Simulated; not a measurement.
Here is the system:

```yaml
crystal:
  lattice:
    - [4.71876, 0.00000, 0.00000]
    - [0.00000, 4.71876, 0.00000]
    - [0.00000, 0.00000, 4.71876]
  atoms:
    - { symbol: Ca, position: [0.50000, 0.00000, 0.50000] }
    - { symbol: Ca, position: [0.00000, 0.50000, 0.50000] }
    - { symbol: Ca, position: [0.50000, 0.50000, 0.00000] }
    - { symbol: P, position: [0.00000, 0.00000, 0.00000] }
    - { symbol: N, position: [0.50000, 0.50000, 0.50000] }
```

The numbers are results of PBE, rigid bands (plane waves, PAW, scalar-relativistic), not measurements. Condition of this run: functional PBE, cell relaxed with it. Cell: cell and atoms relaxed with PBE.

Problem. What conductivity effective mass do dilute holes have at 300 K?

Solution. 0.42 mₑ.

Problem. Predict the electron conductivity mass (n e² τ/σ) at 300 K, by direction if it differs.

Solution. 0.39 mₑ.

Problem. And the band gap?

Solution. 0.81 eV at this level; semilocal functionals usually fall short of the measured gap.

Rigid bands, one relaxation time for all states, no polarons. Spin-orbit coupling is left out; where it splits the top of the valence band it changes the hole mass and lowers the gap by about a third of the splitting.

Formula and space group known from diffraction (Crystallography Open Database), not checked to be the room-temperature form: Ca3PN (Pm-3m).
